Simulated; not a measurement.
Response to strain in KNbO3

Start from KNbO$_{3}$ in the cubic perovskite structure (space group Pm-3m, No. 221).

```
CELL_PARAMETERS angstrom
      3.98649     0.00000     0.00000
      0.00000     3.98649     0.00000
      0.00000     0.00000     3.98649
ATOMIC_POSITIONS crystal
  K  0.00000 0.00000 0.00000
  Nb 0.50000 0.50000 0.50000
  O  0.00000 0.50000 0.50000
  O  0.50000 0.50000 0.00000
  O  0.50000 0.00000 0.50000
```

Cartesian axes are those of the cell as printed.

Strains are applied to the cell and any free atomic positions relax.

Levels (PAW): PBEsol (420 eV, no spin-orbit coupling); r2SCAN (500 eV, scalar-relativistic without spin-orbit coupling); HSE06 (420 eV, no spin-orbit coupling).

Band gaps by level, all at the geometries relaxed with PBEsol:

```
case                             PBEsol   r2SCAN    HSE06
------------------------------  -------  -------  -------
base                            1.53 eV  1.97 eV  2.85 eV
isotropic strain +1.32 %        1.45 eV  1.87 eV  2.74 eV
uniaxial strain ε_xx = −3.62 %  1.55 eV  1.99 eV  2.88 eV
uniaxial strain ε_zz = −0.45 %  1.53 eV  1.97 eV  2.85 eV
```

Single points use the geometry relaxed with PBEsol. HSE06 gaps are upper bounds (no full band path). Stability against distortions was not tested. Many cubic perovskites are stable only at high temperature; tilts and polar distortions were not tested. This is not the structure that KNbO3 has at room temperature and ambient pressure.
